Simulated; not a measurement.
Start of a relaxation of zinc blende GaN, (001) cell, strained to InN -2.0% (GaN held in this type, which need not be the stable form; held in plane at the lattice of InN strained by -2 %):

```yaml
crystal:
  lattice:
    - [3.49880, 0.00000, 0.00000]
    - [0.00000, 3.49880, 0.00000]
    - [0.00000, 0.00000, 4.26952]
  atoms:
    - { symbol: Ga, position: [0.00000, 0.00000, 0.00000] }
    - { symbol: N, position: [0.50000, 0.00000, 0.25000] }
    - { symbol: Ga, position: [0.50000, 0.50000, 0.50000] }
    - { symbol: N, position: [0.00000, 0.50000, 0.75000] }
```

Calculation: PBE (plane waves to 420 eV, PAW). No spin–orbit coupling. Its k-point mesh 9×9×7, Fermi–Dirac width 0.01 eV.

Held fixed: cell quantities a, b, angles; free forces relaxed under 0.01 eV/Å.

Question: What does it relax into, and how much energy is released?

Answer: The energy falls by 0.040 eV, and the end has space group I-4m2, which the start had and the run cannot lower.

```yaml
crystal:
  lattice:
    - [3.49880, 0.00000, 0.00000]
    - [0.00000, 3.49880, 0.00000]
    - [0.00000, 0.00000, 4.09164]
  atoms:
    - { symbol: Ga, position: [0.00000, 0.00000, 0.00000] }
    - { symbol: N, position: [0.50000, 0.00000, 0.25000] }
    - { symbol: Ga, position: [0.50000, 0.50000, 0.50000] }
    - { symbol: N, position: [0.00000, 0.50000, 0.75000] }
```
